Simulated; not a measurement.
# SiH3 on the 1x1 (10-10) surface of wurtzite AlN (cut with top plane Al + N), one in a 2x1 cell, started at the site 'top Al #2'

Method: r2SCAN, at the PBE geometry (plane waves to 500 eV, PAW).

Set-up: 36 atoms, 8.9 Å thick at the start under the adsorbate (thin: gaps and levels are the slab's own); mesh 3x4x1; 0.01 eV smearing; dipole correction on; single point; no symmetry held, on the structure that PBE left; spin-polarised, ending with about 1.0 μB a cell; orders that need a larger cell were not tried, no spin-orbit, no U, no dispersion correction. The program's check for a lower electronic state was not made. At the end its Si is bonded to one surface N; the nearest Al is too far for a normal Si–Al bond. In PBE it is, or lies within 0.03 eV of, the lowest of the starts that converged; the order may differ at this level.

```json
{
  "adsorption energy against SiH4(g) − ½ H2(g) at the same level": "-0.34 eV",
  "change_of_the_step_from_the_bottom_to_the_top_vacuum_level_against_the_clean_slab": "0.59 eV",
  "height of the binding atom over the mean of the host atoms within 0.3 Å of the top one": "184.4 pm",
  "magnetic_moment_of_the_cell": "1.00 μB",
  "nearest_host_atoms_of_the_binding_atom": "N at 1.79 Å, Al at 2.89 Å, Al at 3.01 Å",
  "note": "the adsorbate left its starting site by 1.4 Å",
  "cost": "around 9 core-minutes (rough)"
}
```

A negative adsorption energy means that the adsorbate is more stable on the surface than in its reference.
